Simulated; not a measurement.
```xyz
16
Lattice="4.3996 0.0000 0.0000 0.0000 4.3996 0.0000 0.0000 0.0000 24.7142" Properties=species:S:1:pos:R:3 pbc="T T T"
Ga     0.0000     0.0000    -0.0958
Sb     2.1998     0.0000     1.4516
Ga     2.1998     2.1998     2.9949
Sb     0.0000     2.1998     4.5444
Ga     0.0000     0.0000     6.0942
Sb     2.1998     0.0000     7.6426
Ga     2.1998     2.1998     9.1978
Sb     0.0000     2.1998    10.7332
In     0.0000     0.0000    12.5124
As     2.1998     0.0000    14.0477
In     2.1998     2.1998    15.5904
As     0.0000     2.1998    17.1241
In     0.0000     0.0000    18.6621
As     2.1998     0.0000    20.1969
In     2.1998     2.1998    21.7323
As     0.0000     2.1998    23.2837
```

Calculation: PBE (plane waves to 420 eV, PAW). No spin–orbit coupling; with elements this heavy it can move edges by tenths of an eV. Its k-point mesh 7×7×2, Fermi–Dirac width 0.01 eV.

This cell holds two materials in layers. Name them, and give its gap.

A (001) superlattice of 4 double layers of GaSb and 4 of InAs (both in the zinc blende type), in-plane lattice that of GaSb; the cell holds Ga4Sb4In4As4; its two interfaces are unlike, and offsets are their mean.
- strain of bulk InAs held on this lattice, in plane and along the normal = +0.57 %, then -0.71 %
- PBE gap of the superlattice over the mesh and listed points off it = under 0.05 eV
